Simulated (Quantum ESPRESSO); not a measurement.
A self-consistent single point of VN (Fm-3m, 2 atoms in the cell) with Quantum ESPRESSO

Method of the run: PBEsol, PseudoDojo standard norm-conserving (PBESOL) pseudopotentials (plane waves; Quantum ESPRESSO).

This input was run:

```fortran
&CONTROL
  calculation = 'scf',
  prefix = 'scf',
  outdir = './work',
  pseudo_dir = './',
  tprnfor = .true.,
  tstress = .true.,
/
&SYSTEM
  ibrav = 0,
  nat = 2,
  ntyp = 2,
  ecutwfc = 85,
  occupations = 'smearing',
  smearing = 'gaussian',
  degauss = 0.0073499,
/
&ELECTRONS
  conv_thr = 1e-10,
/
ATOMIC_SPECIES
V     50.9415  V.upf
N     14.0070  N.upf
CELL_PARAMETERS {bohr}
   0.000000000     3.931291743     3.931291743
   3.931291743     0.000000000     3.931291743
   3.931291743     3.931291743     0.000000000
ATOMIC_POSITIONS {crystal}
V     0.000000000    0.000000000    0.000000000
N     0.500000000    0.500000000    0.500000000
K_POINTS {automatic}
14 14 14  0 0 0
```

Log, with long lists cut:

```
     Message from routine setup:
     using ibrav=0 with symmetry is DISCOURAGED, use correct ibrav instead
     G-vector sticks info
     --------------------
     sticks:   dense  smooth     PW     G-vecs:    dense   smooth      PW
     Sum         733     733    223                12939    12939    2229

     bravais-lattice index     =            0
     lattice parameter (alat)  =       5.5597  a.u.
     unit-cell volume          =     121.5167 (a.u.)^3
     number of atoms/cell      =            2
     number of atomic types    =            2
     number of electrons       =        18.00
     number of Kohn-Sham states=           13
     kinetic-energy cutoff     =      85.0000  Ry
     charge density cutoff     =     340.0000  Ry
     scf convergence threshold =      1.0E-10
     mixing beta               =       0.7000
     number of iterations used =            8  plain     mixing
     Exchange-correlation= PBESOL
                           (   1   4  10   8   0   0   0)

     crystal axes: (cart. coord. in units of alat)
               a(1) = (   0.000000   0.707107   0.707107 )
               a(2) = (   0.707107   0.000000   0.707107 )
               a(3) = (   0.707107   0.707107   0.000000 )

     reciprocal axes: (cart. coord. in units 2 pi/alat)
               b(1) = ( -0.707107  0.707107  0.707107 )
               b(2) = (  0.707107 -0.707107  0.707107 )
               b(3) = (  0.707107  0.707107 -0.707107 )

     ./V.upf
     Pseudo is Norm-conserving + core correction, Zval = 13.0
     Using radial grid of 1536 points,  6 beta functions with:

     ./N.upf
     Pseudo is Norm-conserving + core correction, Zval =  5.0
     Using radial grid of 1058 points,  4 beta functions with:

     atomic species   valence    mass     pseudopotential
     V                13.00    50.94150     V ( 1.00)
     N                 5.00    14.00700     N ( 1.00)

     48 Sym. Ops., with inversion, found

   Cartesian axes

     site n.     atom                  positions (alat units)
         1        V      tau(   1) = (   0.0000000   0.0000000   0.0000000  )
         2        N      tau(   2) = (   0.7071068   0.7071068   0.7071068  )

     number of k points=   104  Gaussian smearing, width (Ry)=  0.0073

     Number of k-points >= 100: set verbosity='high' to print them.

     Dense  grid:    12939 G-vectors     FFT dimensions: (  36,  36,  36)

     Initial potential from superposition of free atoms

     starting charge      17.9990, renormalised to      18.0000

     Self-consistent Calculation

     iteration #  1     ecut=    85.00 Ry     beta= 0.70
     Davidson diagonalization with overlap
     ethr =  1.00E-02,  avg # of iterations =  2.0

     total energy              =    -167.91062936 Ry
     estimated scf accuracy    <       0.63588173 Ry

     iteration #  2     ecut=    85.00 Ry     beta= 0.70
     Davidson diagonalization with overlap
     ethr =  3.53E-03,  avg # of iterations =  2.0

     total energy              =    -167.47471638 Ry
     estimated scf accuracy    <       5.21432596 Ry

     iteration #  3     ecut=    85.00 Ry     beta= 0.70
     Davidson diagonalization with overlap
     ethr =  3.53E-03,  avg # of iterations =  2.0

     total energy              =    -168.28817771 Ry
     estimated scf accuracy    <       0.05001471 Ry

   [... 7 blocks of this kind left out ...]

     iteration # 11     ecut=    85.00 Ry     beta= 0.70
     Davidson diagonalization with overlap
     ethr =  3.74E-11,  avg # of iterations =  2.0

     total energy              =    -168.28607410 Ry
     estimated scf accuracy    <          3.8E-10 Ry

     iteration # 12     ecut=    85.00 Ry     beta= 0.70
     Davidson diagonalization with overlap
     ethr =  2.11E-12,  avg # of iterations =  2.3

     End of self-consistent calculation

     Number of k-points >= 100: set verbosity='high' to print the bands.

     the Fermi energy is    17.8541 ev

!    total energy              =    -168.28607410 Ry
     estimated scf accuracy    <          1.8E-11 Ry
     smearing contrib. (-TS)   =      -0.00072881 Ry
     internal energy E=F+TS    =    -168.28534529 Ry

     The total energy is F=E-TS. E is the sum of the following terms:
     one-electron contribution =     -38.35093186 Ry
     hartree contribution      =      29.95660638 Ry
     xc contribution           =     -28.74729087 Ry
     ewald contribution        =    -131.14372893 Ry

     convergence has been achieved in  12 iterations

     Forces acting on atoms (cartesian axes, Ry/au):

     atom    1 type  1   force =     0.00000000    0.00000000   -0.00000000
     atom    2 type  2   force =     0.00000000   -0.00000000    0.00000000

     Total force =     0.000000     Total SCF correction =     0.000000

          total   stress  (Ry/bohr**3)                   (kbar)     P=     -190.57
  -0.00129544  -0.00000000  -0.00000000         -190.57       -0.00       -0.00
  -0.00000000  -0.00129544  -0.00000000           -0.00     -190.57       -0.00
  -0.00000000  -0.00000000  -0.00129544           -0.00       -0.00     -190.57

   JOB DONE.
```

The run converged in 12 iterations.

The starting cell has typed, rounded lattice constants, without a prior relaxation at this level. Its lattice was rescaled by up to half a per cent. Spin polarisation is off, so a magnetic state, if there is one, cannot be reached. With a pressure of about -19 GPa the cell is away from its equilibrium volume at this level.
